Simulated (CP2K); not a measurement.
**How a calculation on Mo2WSe2S4 (P3m1, 9 atoms in the cell) responds to its settings**

```xyz
9
Lattice="3.2329 0.0000 0.0000 -1.6165 2.7998 0.0000 0.0000 0.0000 30.2029" Properties=species:S:1:pos:R:3 pbc="T T T"
Mo     0.0000     0.0000     3.4087
Mo     0.0000     1.8665    10.5179
W      0.0000     0.0000    17.5141
Se     0.0000     1.8665     1.6995
Se     0.0000     1.8665     5.1152
S      0.0000     0.0000    12.0697
S      0.0000     1.8665    15.9559
S      0.0000     1.8665    19.0719
S      0.0000     0.0000     8.9660
```

Base run A: PBEsol, GPW, DZVP-MOLOPT-SR-GTH basis, GTH-PBE potentials (GTH_POTENTIALS) (CP2K 2026.2), self-consistent single point.

Its settings: CUTOFF = 500 Ry; REL_CUTOFF = 40 Ry; KPOINTS/SCHEME = MONKHORST-PACK 8 8 1; GAMMA_CENTERED = T; XC_FUNCTIONAL = PBE:PBESOL; Mo/BASIS_SET = DZVP-MOLOPT-SR-GTH-q14; Mo/POTENTIAL = GTH-PBE-q14; W/BASIS_SET = DZVP-MOLOPT-SR-GTH-q14; W/POTENTIAL = GTH-PBE-q14; Se/BASIS_SET = DZVP-MOLOPT-SR-GTH-q6; Se/POTENTIAL = GTH-PBE-q6; S/BASIS_SET = DZVP-MOLOPT-SR-GTH-q6; S/POTENTIAL = GTH-PBE-q6; METHOD = GPW; EPS_DEFAULT = 1e-10; NGRIDS = 5; SCF_GUESS = ATOMIC; EPS_SCF = 1e-06; MAX_SCF = 100; ADDED_MOS = 13.

The starting cell comes from a database of computed structures (which also holds hypothetical and non-ambient phases and stackings), without a prior relaxation at this level. It holds a slab of three layers with vacuum above it, so the pressures are averages over a volume that includes the vacuum, and aren't those of a bulk crystal. Scaling the lattice keeps the fractional coordinates, and so stretches or squeezes the layers, the spaces between them and the vacuum alike. The k-mesh misses the K point, so the true gap can be smaller than the gap on the mesh. Spin-orbit coupling is off. Values carry the incompleteness of an atom-centred basis. The potentials were made for another functional than the one used.

ΔF is the free energy per atom less that of run A. 

Runs:
- B: lattice scaled by 0.97
- C: lattice scaled by 0.97; CUTOFF: 500 Ry → 300 Ry
- D: lattice scaled by 0.985
- E: lattice scaled by 0.985; CUTOFF: 500 Ry → 300 Ry
- F: lattice scaled by 1.015
- G: lattice scaled by 1.015; CUTOFF: 500 Ry → 300 Ry
- H: lattice scaled by 1.03
- I: lattice scaled by 1.03; CUTOFF: 500 Ry → 300 Ry
- J: CUTOFF: 500 Ry → 300 Ry

```
run  ΔF (meV/atom)  pressure (GPa)  largest force (eV/Å)  gap on the mesh (eV)
---  -------------  --------------  --------------------  --------------------
A             0.00           -2.50                 0.339                 1.020
B             29.9            6.87                 1.506                 1.283
C             29.9            6.87                 1.506                 1.283
D             -4.1            1.69                 0.608                 1.147
E             -4.1            1.69                 0.608                 1.147
F             36.9           -5.87                 1.046                 0.903
G             37.0           -5.87                 1.046                 0.903
H            101.7           -8.53                 1.653                 0.794
I            101.8           -8.54                 1.653                 0.794
J             0.09           -2.51                 0.339                 1.020
```

Run H against A: The free energy rises by 102 meV/atom, the pressure goes from -2.50 to -8.53 GPa, the largest force goes from 0.339 to 1.653 eV/Å and the gap on the mesh goes from 1.020 to 0.794 eV.

Run G against A: The free energy rises by 37.0 meV/atom, the pressure goes from -2.50 to -5.87 GPa, the largest force goes from 0.339 to 1.046 eV/Å and the gap on the mesh goes from 1.020 to 0.903 eV.
